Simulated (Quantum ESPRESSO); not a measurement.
Band structure of ZrO2 (P1, 3 atoms in the cell).

```xyz
3
Lattice="0.0000 2.5451 2.5451 2.5451 0.0000 2.5451 2.5451 2.5451 0.0000" Properties=species:S:1:pos:R:3 pbc="T T T"
Zr     0.0088     0.0084    -0.0216
O      1.2607     1.2448     1.2933
O      3.8207     3.8369     3.8184
```

Method: LDA (PZ), PSlibrary PAW (LDA, semicore) pseudopotentials (plane waves; Quantum ESPRESSO 7.5).

Settings: ecutwfc = 55 Ry; ecutrho = 385 Ry; occupations = smearing; smearing = gaussian; degauss = 0.00147 Ry; potentials = {Zr: Zr.pz-spn-kjpaw_psl.1.0.0.UPF, O: O.pz-n-kjpaw_psl.1.0.0.UPF}; K_POINTS = automatic 6 6 6 0 0 0; nbnd = 24; conv_thr = 1e-11 Ry; mixing_beta = 0.7.

The starting cell comes from a database of computed structures (which also holds hypothetical and non-ambient phases and stackings), without a prior relaxation at this level. Its atoms were displaced at random from the sites of space group no. 225.

Problem. Predict the gap along the standard path and the places of the band edges.

Solution. The gap along the path is 3.23 eV, from X to Γ; the smallest direct gap on it is 3.64 eV.

Levels in eV from the top of the valence band on the SCF mesh, bands 9 to 16:
```tsv
point	9	10	11	12	13	14	15	16
Γ	-5.23	-0.61	-0.55	-0.53	3.23	3.25	6.32	9.21
X	-3.17	-1.65	-1.44	0.00	3.64	4.64	5.85	7.09
W	-2.47	-2.38	-1.40	-0.21	4.30	4.50	6.28	6.31
K	-3.13	-2.28	-1.21	-0.36	3.90	4.63	6.19	6.67
L	-2.58	-2.55	-1.80	-1.65	3.84	3.95	6.10	8.30
U	-3.17	-2.16	-1.31	-0.30	3.89	4.70	6.10	6.78
```
